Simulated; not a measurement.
This concerns the formation energy of the neutral C_i in Si (diamond, Fd-3m). Reaction: C (graphite) + 64 Si (diamond) → cell A.

Cell A: a supercell of 64 sites of Si (diamond, Fd-3m) with C off the lattice sites (3 Si at 1.76–1.82 Å); spin state with PBE: run without spin, k-point mesh 2×2×2.
```yaml
crystal:
  lattice:
    - [10.84209, 0.00000, 0.00000]
    - [0.00000, 10.84209, 0.00000]
    - [0.00000, 0.00000, 10.84209]
  atoms:
    - { symbol: Si, position: [0.11535, 0.37682, 0.11915] }
    - { symbol: Si, position: [0.99768, 0.99487, 0.24802] }
    - { symbol: Si, position: [0.11535, 0.11915, 0.37682] }
    - { symbol: Si, position: [0.99768, 0.24802, 0.99487] }
    - { symbol: Si, position: [0.30985, 0.37500, 0.37500] }
    - { symbol: Si, position: [0.25099, 0.00024, 0.00024] }
    - { symbol: Si, position: [0.37488, 0.12635, 0.12635] }
    - { symbol: Si, position: [0.22714, 0.23848, 0.23848] }
    - { symbol: Si, position: [0.11535, 0.37318, 0.63085] }
    - { symbol: Si, position: [0.00050, 0.99974, 0.75026] }
    - { symbol: Si, position: [0.12741, 0.12486, 0.87277] }
    - { symbol: Si, position: [0.99502, 0.24952, 0.50048] }
    - { symbol: Si, position: [0.37361, 0.37500, 0.87500] }
    - { symbol: Si, position: [0.25102, 0.00336, 0.49879] }
    - { symbol: Si, position: [0.37867, 0.13790, 0.61210] }
    - { symbol: Si, position: [0.25102, 0.25121, 0.74664] }
    - { symbol: Si, position: [0.12741, 0.87277, 0.12486] }
    - { symbol: Si, position: [0.99502, 0.50048, 0.24952] }
    - { symbol: Si, position: [0.11535, 0.63085, 0.37318] }
    - { symbol: Si, position: [0.00050, 0.75026, 0.99974] }
    - { symbol: Si, position: [0.37361, 0.87500, 0.37500] }
    - { symbol: Si, position: [0.25102, 0.49879, 0.00336] }
    - { symbol: Si, position: [0.37867, 0.61210, 0.13790] }
    - { symbol: Si, position: [0.25102, 0.74664, 0.25121] }
    - { symbol: Si, position: [0.12741, 0.87723, 0.62514] }
    - { symbol: Si, position: [0.99768, 0.50198, 0.75513] }
    - { symbol: Si, position: [0.12741, 0.62514, 0.87723] }
    - { symbol: Si, position: [0.99768, 0.75513, 0.50198] }
    - { symbol: Si, position: [0.37585, 0.87500, 0.87500] }
    - { symbol: Si, position: [0.22714, 0.51152, 0.51152] }
    - { symbol: Si, position: [0.37488, 0.62365, 0.62365] }
    - { symbol: Si, position: [0.25099, 0.74976, 0.74976] }
    - { symbol: Si, position: [0.63131, 0.37287, 0.12026] }
    - { symbol: Si, position: [0.49900, 0.00040, 0.25123] }
    - { symbol: Si, position: [0.63131, 0.12026, 0.37287] }
    - { symbol: Si, position: [0.49900, 0.25123, 0.00040] }
    - { symbol: Si, position: [0.87208, 0.37500, 0.37500] }
    - { symbol: Si, position: [0.74754, 0.99905, 0.99905] }
    - { symbol: Si, position: [0.87627, 0.12210, 0.12210] }
    - { symbol: Si, position: [0.75303, 0.24704, 0.24704] }
    - { symbol: Si, position: [0.63131, 0.37713, 0.62974] }
    - { symbol: Si, position: [0.49717, 0.00512, 0.74488] }
    - { symbol: Si, position: [0.62251, 0.12481, 0.87495] }
    - { symbol: Si, position: [0.52004, 0.26141, 0.48859] }
    - { symbol: Si, position: [0.87332, 0.37500, 0.87500] }
    - { symbol: Si, position: [0.75049, 0.99720, 0.50128] }
    - { symbol: Si, position: [0.87318, 0.12339, 0.62661] }
    - { symbol: Si, position: [0.75049, 0.24872, 0.75280] }
    - { symbol: Si, position: [0.62251, 0.87495, 0.12481] }
    - { symbol: Si, position: [0.52004, 0.48859, 0.26141] }
    - { symbol: Si, position: [0.63131, 0.62974, 0.37713] }
    - { symbol: Si, position: [0.49717, 0.74488, 0.00512] }
    - { symbol: Si, position: [0.87332, 0.87500, 0.37500] }
    - { symbol: Si, position: [0.75049, 0.50128, 0.99720] }
    - { symbol: Si, position: [0.87318, 0.62661, 0.12339] }
    - { symbol: Si, position: [0.75049, 0.75280, 0.24872] }
    - { symbol: Si, position: [0.62251, 0.87505, 0.62519] }
    - { symbol: Si, position: [0.49900, 0.49877, 0.74960] }
    - { symbol: Si, position: [0.62251, 0.62519, 0.87505] }
    - { symbol: Si, position: [0.49900, 0.74960, 0.49877] }
    - { symbol: Si, position: [0.87443, 0.87500, 0.87500] }
    - { symbol: Si, position: [0.75303, 0.50296, 0.50296] }
    - { symbol: Si, position: [0.87627, 0.62790, 0.62790] }
    - { symbol: Si, position: [0.74754, 0.75095, 0.75095] }
    - { symbol: C, position: [0.47189, 0.37500, 0.37500] }
```

Reference: C (graphite, P6₃/mmc), 4 atoms in the cell, k-point mesh 18×18×6 on the run's own vectors. Conventional cell: a = b = 2.4650 Å, c = 6.7411 Å, α = β = 90.00°, γ = 120.00°.

Reference: Si (diamond, Fd-3m), 64 atoms in the cell, the relaxed perfect crystal repeated, atoms not moved again, k-point mesh 2×2×2 on the run's own vectors.

All numbers come from an electronic-structure code, plane waves with PAW, its PAW set soft_1, cutoff 420 eV, 500 eV for r2SCAN. The structures are at rest with PBE+D3(BJ), within the held lattices; other levels are single points on them. HSE06 runs on coarser k-point meshes, mended by the PBE difference between the two meshes. Some cells are metallic or hold partly filled levels, where a hybrid on a coarse mesh is less sure. Neutral cells; Fermi-Dirac smearing of at most 0.05 eV in the solids, energies taken to zero width. The lattices are those relaxed with PBE+D3(BJ), so at other levels the solids can be strained, which adds to the spread. Larger cells are relaxed from a start prepared with the learned potential CHGNet till forces fall under 0.03 eV/Å, which some starts already meet. A dispersion term (D3(BJ), or D4 for r2SCAN) was computed beside these levels and is taken off wherever the name lacks it. Space groups of crystals are read within 0.01 Å. Static lattices, no vibrational contributions. Cells are local rest points, mostly with their start's symmetry. No correction for cell size. The state moves with the level: A is free of partly filled levels with HSE06 but metallic or partly filled with PBE. Mesh and cell size may move defect energies by 0.1 eV or more.

Q: What is the computed value (r2SCAN+D4)?

A: 3.71 eV, for C (graphite) + 64 Si (diamond) → cell A.

Q: What do the other levels give, and how wide is the spread?

A: 
```json
[
 {"Functional": "PBE", "value (eV)": "3.62", "less r2SCAN+D4": "-0.09"},
 {"Functional": "r2SCAN", "value (eV)": "3.76", "less r2SCAN+D4": "0.05"},
 {"Functional": "HSE06", "value (eV)": "3.96", "less r2SCAN+D4": "0.25"}
]
```

The levels shown span 0.34 eV, from PBE (3.62) to HSE06 (3.96).
